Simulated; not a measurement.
System: interstitial Li in chalcopyrite CuInS2 (charge state +1). Level of theory: PBE, PAW (plane waves to 420 eV).

Settings: 64 host sites, the relaxed PBE lattice, one k-point at (0.250, 0.250, 0.250), smearing 0.05 eV, spin-restricted, no image-charge correction. Energies are static. PBE gaps are too small, and in this host the defect's levels may merge with the bands. The charge state is imposed; whether it is stable for some Fermi level was not computed. Sites that were not tried may lie lower.

Barriers: single points on a 2×2×2 k-point mesh shifted by half a step at the bands' geometries.

Relaxed starting cell (atoms counted from 1):

```
CELL_PARAMETERS angstrom
     11.16017     0.00000     0.00000
      0.00000    11.16017     0.00000
      0.00000     0.00000    11.22307
ATOMIC_POSITIONS crystal
  Cu 0.99971 0.00076 0.00117
  Cu 0.99996 0.50089 0.00329
  Cu 0.50003 0.00083 0.99872
  Cu 0.49980 0.50068 0.00063
  Cu 0.00038 0.24940 0.24923
  Cu 0.00068 0.75057 0.24887
  Cu 0.49901 0.25000 0.25194
  Cu 0.50190 0.74999 0.25176
  In 0.25131 0.24996 0.00116
  In 0.25574 0.74529 0.00637
  In 0.74507 0.25558 0.00674
  In 0.74959 0.75033 0.00087
  In 0.25211 0.00119 0.24926
  In 0.25092 0.49820 0.25242
  In 0.74806 0.99939 0.24918
  In 0.74921 0.50276 0.25228
  S  0.39014 0.37502 0.12557
  S  0.39246 0.87575 0.12592
  S  0.88948 0.37645 0.12763
  S  0.88926 0.87551 0.12468
  S  0.12374 0.35714 0.37469
  S  0.12677 0.85831 0.37162
  S  0.62335 0.36063 0.37406
  S  0.62519 0.85981 0.37608
  S  0.11035 0.12401 0.12388
  S  0.11049 0.62333 0.12639
  S  0.60715 0.12395 0.12496
  S  0.60938 0.62451 0.12426
  S  0.37408 0.13966 0.37724
  S  0.37575 0.63908 0.37526
  S  0.87221 0.14098 0.37276
  S  0.87538 0.64265 0.37546
  Cu 0.24961 0.25038 0.50163
  Cu 0.25164 0.75024 0.49932
  Cu 0.74787 0.25095 0.49909
  Cu 0.75137 0.75244 0.50261
  Cu 0.25020 0.99743 0.75163
  Cu 0.25380 0.49950 0.74982
  Cu 0.75090 0.00287 0.75212
  Cu 0.74703 0.50029 0.74963
  In 0.00055 0.00030 0.48822
  In 0.00005 0.50033 0.49625
  In 0.50036 0.00003 0.50096
  In 0.50047 0.50041 0.50157
  In 0.99785 0.26688 0.75108
  In 0.00231 0.73459 0.75113
  In 0.50008 0.24825 0.75058
  In 0.50037 0.75259 0.75056
  S  0.13182 0.12406 0.62919
  S  0.14289 0.62106 0.62187
  S  0.64058 0.12476 0.62510
  S  0.63928 0.62717 0.62565
  S  0.37272 0.10882 0.87407
  S  0.37582 0.61016 0.87364
  S  0.87421 0.11818 0.87622
  S  0.87123 0.60540 0.87658
  S  0.36046 0.37260 0.62478
  S  0.35882 0.87454 0.62412
  S  0.85614 0.37805 0.62054
  S  0.86773 0.87572 0.62838
  S  0.12816 0.39426 0.87826
  S  0.12464 0.88180 0.87712
  S  0.62334 0.38957 0.87482
  S  0.62662 0.89094 0.87512
  Li 0.00111 0.00123 0.75545
```
Cell charge +1.

End state 1 differs by these moves (Å; atoms that move under 0.08 Å are left out):

```tsv
atom	element	Δx	Δy	Δz
1	Cu	0.12	0.12	0.07
10	In	-0.07	0.06	-0.05
12	In	-0.09	-0.15	0.11
25	S	0.04	0.06	0.07
28	S	-0.07	-0.08	0.07
39	Cu	-0.11	0.11	-0.08
41	In	0.00	0.00	0.15
45	In	0.07	-0.14	-0.04
46	In	0.08	0.03	-0.10
49	S	0.10	0.01	-0.05
51	S	-0.05	0.05	-0.05
62	S	-0.05	0.07	-0.04
65	Li	-1.40	-1.10	1.36
```

### Question
Give the forward and backward barriers to end state 1 at the level PBE, PAW.

### Answer
forward 0.36 eV, backward 0.089 eV; at the saddle point atom 65 has neighbours Cu at 2.52, Cu at 2.53; In at 2.73; S at 2.26, S at 2.33, S at 2.42 Å. The saddle point's order was not checked.

End state 2 differs by these moves (Å; atoms that move under 0.08 Å are left out):

```csv
atom,element,Δx,Δy,Δz
10,In,-0.06,0.06,-0.07
11,In,0.06,-0.05,-0.07
22,S,-0.03,0.05,0.11
31,S,-0.04,0.06,-0.04
34,Cu,0.12,-0.10,-0.05
37,Cu,0.12,0.15,0.07
41,In,-0.15,0.10,0.04
45,In,0.03,-0.19,0.01
46,In,-0.18,0.08,0.11
48,In,0.04,-0.06,0.05
49,S,0.07,-0.05,-0.06
50,S,-0.06,0.12,0.07
53,S,0.07,0.06,0.07
55,S,0.00,-0.09,-0.02
58,S,0.09,0.00,0.01
59,S,0.06,-0.04,0.04
60,S,-0.08,-0.02,-0.04
62,S,0.01,0.07,-0.09
65,Li,1.69,-1.40,-1.45
```

### Question
What is the computed forward and backward barriers to end state 2 (PBE, PAW)?

### Answer
forward 0.58 eV, backward 0.32 eV; at the saddle point atom 65 has neighbours Cu at 2.44; 2 In at 2.68; S at 2.30, S at 2.31, S at 2.51 Å. The saddle point's order was not checked.

End state 3 differs by these moves (Å; atoms that move under 0.08 Å are left out):

```tsv
atom	element	Δx	Δy	Δz
1	Cu	-0.09	-0.11	0.09
9	In	0.08	0.14	0.10
11	In	0.08	-0.07	-0.05
17	S	0.07	0.07	0.07
20	S	-0.03	-0.05	0.06
37	Cu	0.14	-0.12	-0.06
41	In	0.00	0.00	0.16
45	In	-0.08	-0.02	-0.11
46	In	-0.06	0.14	-0.04
55	S	0.07	-0.07	-0.04
58	S	0.05	-0.06	-0.06
60	S	-0.10	-0.02	-0.05
65	Li	1.36	1.06	1.29
```

### Question
Predict the forward and backward barriers to end state 3 from PBE, PAW.

### Answer
forward 0.37 eV, backward 0.098 eV; at the saddle point atom 65 has neighbours Cu at 2.45, Cu at 2.46; In at 2.69; S at 2.24, S at 2.35, S at 2.36 Å. The saddle point's order was not checked.
